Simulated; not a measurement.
Defect: O vacancy in TiO2 (Pbcn), charge state +2. All values below come from PBE, PAW (plane waves to 420 eV).

Cell of 96 host sites held at the relaxed PBE lattice; the Γ point alone; Fermi-Dirac width 0.01 eV, spin-restricted; finite-size errors left in. No zero-point or tunnelling terms. The charge state is imposed; whether it is stable for some Fermi level was not computed. Forms of the defect that were not tried may lie lower.

Barriers: single points on a 2×2×2 k-point mesh shifted by half a step at the bands' geometries.

The step: a nearby O atom hops onto the vacant site. Atoms about the jump, Cartesian Å from the middle of the jump, before and after:

```csv
atom,x0,y0,z0,x1,y1,z1
O1,-0.97,-0.61,-0.39,0.97,0.61,0.39
Ti2,-0.12,-1.11,1.32,0.18,-0.96,1.50
Ti3,-0.18,0.96,-1.50,0.12,1.11,-1.32
O4,1.01,-0.62,-2.05,0.93,-0.65,-1.95
O5,-0.93,0.65,1.95,-1.01,0.62,2.05
O6,-1.23,2.10,-0.43,-1.23,2.06,-0.39
O7,1.23,-2.06,0.39,1.23,-2.10,0.43
Ti8,2.24,-1.77,-1.22,2.27,-1.78,-1.21
Ti9,-2.27,1.78,1.21,-2.24,1.77,1.22
O10,1.06,-0.65,2.79,1.12,-0.67,2.96
O11,-1.12,0.67,-2.96,-1.06,0.65,-2.79
O12,1.23,2.09,-2.06,1.28,2.21,-2.11
O13,-1.28,-2.21,2.11,-1.23,-2.09,2.06
O14,3.49,-0.65,-0.38,3.52,-0.66,-0.39
O15,-3.52,0.66,0.39,-3.49,0.65,0.38
Ti16,2.56,2.14,1.39,2.28,1.78,1.22
Ti17,-2.28,-1.78,-1.22,-2.56,-2.14,-1.39
```

Question: Predict the transition state.

Answer: 
```json
[
 {"atom": "O1", "x": "-0.01", "y": "0.00", "z": "0.01"},
 {"atom": "Ti2", "x": "0.09", "y": "-1.12", "z": "1.42"},
 {"atom": "Ti3", "x": "-0.10", "y": "1.12", "z": "-1.41"},
 {"atom": "O4", "x": "1.06", "y": "-0.67", "z": "-2.14"},
 {"atom": "O5", "x": "-1.07", "y": "0.67", "z": "2.15"},
 {"atom": "O6", "x": "-1.29", "y": "2.18", "z": "-0.41"},
 {"atom": "O7", "x": "1.28", "y": "-2.19", "z": "0.42"},
 {"atom": "Ti8", "x": "2.24", "y": "-1.77", "z": "-1.24"},
 {"atom": "Ti9", "x": "-2.26", "y": "1.77", "z": "1.25"},
 {"atom": "O10", "x": "1.13", "y": "-0.62", "z": "2.86"},
 {"atom": "O11", "x": "-1.14", "y": "0.62", "z": "-2.85"},
 {"atom": "O12", "x": "1.29", "y": "2.15", "z": "-2.06"},
 {"atom": "O13", "x": "-1.31", "y": "-2.15", "z": "2.07"},
 {"atom": "O14", "x": "3.47", "y": "-0.66", "z": "-0.37"},
 {"atom": "O15", "x": "-3.49", "y": "0.65", "z": "0.38"},
 {"atom": "Ti16", "x": "2.53", "y": "2.12", "z": "1.39"},
 {"atom": "Ti17", "x": "-2.54", "y": "-2.13", "z": "-1.38"}
]
```
It lies 0.45 eV above the start and 0.45 eV above the end. The saddle point's order was not checked, and it lies on a symmetry element of the cell, where a band can be held.
